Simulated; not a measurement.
# Variants of one calculation on the (001) slab of TaC (cut from a parent of space group no. 225; 8 atoms in the cell)

```
CELL_PARAMETERS angstrom
      3.10045     0.00000     0.00000
     -3.10045     3.10045     0.00000
      0.00000     0.00000    16.70160
ATOMIC_POSITIONS crystal
  C  0.00000 0.50000 0.43312
  C  0.00000 0.00000 0.29937
  C  0.00000 0.50000 0.70063
  C  0.00000 0.00000 0.56687
  Ta 0.00000 0.00000 0.43312
  Ta 0.00000 0.50000 0.29937
  Ta 0.00000 0.00000 0.70063
  Ta 0.00000 0.50000 0.56687
```

Base run A: PBE run with an electronic-structure code, self-consistent single point.

Its settings: kpoints.mp_grid.grid = 10 10 1; hamiltonian.xc = pbe; hamiltonian.pseudopotentials = {kind: paw} (the program's default PAW files); scf.occupations.method = cold; scf.occupations.width = 0.2 eV; efield.axis = 3; efield.dipole_correction = true.

The starting cell comes from a database of computed structures (which also holds hypothetical and non-ambient phases and stackings), without a prior relaxation at this level. The slab is cut from that crystal, and its faces are unrelaxed. Its lattice was rescaled in the plane by a random factor within 2.5 % of one. Spin-orbit coupling is off. Spin polarisation is off. In the base run, forces exceed 1 eV/Å.

ΔF is the free energy per atom less that of run A. 

Runs B sample the zone with one or two k-points, far too few for so small a cell.

Run A gave: largest force (eV/Å) 2.034; k-points 21; valence electrons 68.

Runs:
- B: kpoints.mp_grid.grid: 10 10 1 → 1 1 1
- C: kpoints.mp_grid.grid: 10 10 1 → 12 12 1; scf.occupations.width: 0.2 eV → 0.3 eV
- D: 1 x 2 x 1 supercell, mesh divided to match; kpoints.mp_grid.grid: 10 10 1 → 10 5 1
- E: scf.convergence.dr2_threshold: default (1e-07 eV) → 0.01 eV
- F: vacuum of 18 angstrom (first run: 10 Å); efield.axis: 3 → default; efield.dipole_correction: true → default
- G: scf.self_checks: default → high
- H: scf.mixing.preconditioner: default (the program chose LDOS) → kerker
- I: scf.mixing.algorithm: default (the program chose MSR1) → anderson; scf.mixing.beta: default → 0.9

Problem. What does run C change against A?

Solution. The free energy stays essentially unchanged (within 1 meV/atom) and the largest force goes from 2.034 to 1.995 eV/Å.

```json
[
 {"run": "A", "ΔF (meV/atom)": "0.00", "largest force (eV/Å)": "2.034", "k-points": "21", "valence electrons": "68"},
 {"run": "B", "ΔF (meV/atom)": "3527.8", "largest force (eV/Å)": "7.231", "k-points": "1", "valence electrons": "68"},
 {"run": "C", "ΔF (meV/atom)": "0.30", "largest force (eV/Å)": "1.995", "k-points": "28", "valence electrons": "68"},
 {"run": "D", "ΔF (meV/atom)": "0.00", "largest force (eV/Å)": "2.034", "k-points": "18", "valence electrons": "136"},
 {"run": "E", "ΔF (meV/atom)": "0.71", "largest force (eV/Å)": "2.074", "k-points": "21", "valence electrons": "68"},
 {"run": "F", "ΔF (meV/atom)": "0.13", "largest force (eV/Å)": "2.041", "k-points": "21", "valence electrons": "68"},
 {"run": "G", "ΔF (meV/atom)": "0.00", "largest force (eV/Å)": "2.034", "k-points": "21", "valence electrons": "68"},
 {"run": "H", "ΔF (meV/atom)": "0.00", "largest force (eV/Å)": "2.034", "k-points": "21", "valence electrons": "68"},
 {"run": "I", "ΔF (meV/atom)": "0.00", "largest force (eV/Å)": "2.034", "k-points": "21", "valence electrons": "68"}
]
```

Keys are those of the program.
